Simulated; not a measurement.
Input:

```xyz
2
Lattice="0.0375 2.2480 2.2480 2.2480 0.0375 2.2480 2.2480 2.2480 0.0375" Properties=species:S:1:pos:R:3 pbc="T T T"
Ga     0.0061     0.0061     0.0061
N      1.1273     1.1273     1.1273
```

These are r2SCAN with spin-orbit coupling, rigid bands (plane waves, PAW) values and carry that method's errors. Condition of this run: biaxial stress in (111) of 8 GPa (compression positive) (the target of the relaxation). Geometry: cell and atoms relaxed with PBEsol, then loaded as said.

Q: What is the diagonal element (the same for x, y and z) of the conductivity mass tensor n e² τ σ⁻¹ of dilute holes at 300 K?

A: 1.17 mₑ. The tensor also has off-diagonal elements: holes are much heavier along [111] than across it.

Q: Predict the same diagonal element for dilute electrons at 300 K.

A: 0.194 mₑ. Electrons are slightly lighter along [111] than across it.

Q: And the band gap?

A: 2.26 eV at this level; semilocal functionals usually fall short of the measured gap.

Rigid bands, one relaxation time for all states, no polarons. Geometry: cell and atoms relaxed with PBEsol.
